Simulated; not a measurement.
**Rb₂NaScI₆ (space group Fm-3m, No. 225; a cell from a computed database, its experimental status unchecked)**

Space group Fm-3m (No. 225); a = b = c = 11.796 Å, α = β = γ = 90.00°

```csv
atom,site,symmetry,x,y,z
Rb,8c,-43m,0.2500,0.2500,0.2500
Na,4b,m-3m,0.5000,0.5000,0.5000
Sc,4a,m-3m,0.0000,0.0000,0.0000
I,24e,4m.m,0.0000,0.0000,0.2411
```
(The calculation used a cell of 10 atoms; values per cell refer to that cell.)

Level of theory: PBEsol, PAW, cutoff 420 eV, scalar-relativistic without spin-orbit coupling, earlier PAW set. Settings: 5×5×5 k-points, 0.05 eV Fermi–Dirac smearing.

The volume per atom is 41.03 Å³, the density is 4.05 g/cm³ and the band gap is 2.19 eV, indirect, Γ → X. The total energy comes out as -5462.882 eV/atom (σ→0; compares only within this code and set-up).

With I present, leaving out spin-orbit coupling can change the band edges. Whether these cells are dynamically stable was not tested. All final runs are without spin polarisation.
